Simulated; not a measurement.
A computed series for PbSe: response to strain

Consider PbSe in the rock salt structure (space group Fm-3m, No. 225; a = 6.218 Å). Axes: x, y, z lie along the cube axes.

Strains are applied to the cell and any free atomic positions relax; under biaxial strain the out-of-plane vector relaxes too; under stress the whole cell relaxes.

Calculations: PBE, no spin-orbit coupling, earlier PAW set.

Notes on the quantities. pressure: mean of the normal stresses, compression positive.

| variant | gap character | band gap | pressure | electron mass | volume per atom |
|---|---|---|---|---|---|
| base | direct at L | 0.44 eV | -0.01 GPa | 0.15 mₑ along k, 0.12 mₑ across (at L) | 30.05 Å³ |
| biaxial strain +0.74 %, plane normal [001], relaxed out of plane | direct at N | 0.48 eV | (withheld) | 0.16 mₑ along k, 0.12 mₑ across (at L) | 30.44 Å³ |
| biaxial strain −0.79 %, plane normal [111], relaxed out of plane | indirect, T → L | 0.33 eV | 0.37 GPa | – | 29.81 Å³ |
| biaxial strain +3.29 %, plane normal [111], relaxed out of plane | indirect, L → T | 0.17 eV | -1.40 GPa | 0.22 mₑ along k, 0.12 mₑ across (at L) | 30.98 Å³ |
| isotropic strain +2.00 % | direct at L | 0.60 eV | -2.43 GPa | 0.20 mₑ along k, 0.13 mₑ across (at L) | 31.89 Å³ |
| uniaxial strain ε_xx = +1.00 % | direct at N | 0.47 eV | (withheld) | 0.16 mₑ along k, 0.13 mₑ across (at L) | 30.35 Å³ |
| uniaxial strain ε_xx = +1.42 % | direct at N | 0.48 eV | -0.62 GPa | 0.16 mₑ along k, 0.13 mₑ across (at L) | 30.47 Å³ |
| uniaxial strain ε_yy = −1.03 % | direct at N | 0.41 eV | 0.50 GPa | (withheld) | 29.74 Å³ |
| uniaxial strain ε_zz = −4.93 % | direct at N | 0.20 eV | (withheld) | – | 28.56 Å³ |
| uniaxial stress, 1 GPa tension along x | direct at N | 0.46 eV | – | 0.16 mₑ along k, 0.12 mₑ across (at L) | 30.27 Å³ |

### Question
Complete the table.

### Answer

- biaxial strain +0.74 %, plane normal [001], relaxed out of plane, pressure: -0.59 GPa
- uniaxial strain ε_xx = +1.00 %, pressure: -0.45 GPa
- uniaxial strain ε_yy = −1.03 %, electron mass: 0.14 mₑ along k, 0.12 mₑ across (at L)
- uniaxial strain ε_zz = −4.93 %, pressure: 3.03 GPa

With Pb present, leaving out spin-orbit coupling can change the band edges. Effective masses come from finite differences of ±0.01 Å⁻¹. Along k means along the line from Γ to the band edge. Stability under load was not tested beyond the relaxation. The zero or small gap of PbSe under biaxial strain +3.29 %, plane normal [111], relaxed out of plane and PbSe under uniaxial strain ε_zz = −4.93 % can change with the level of theory. k-point labels follow each cell's own Brillouin zone.
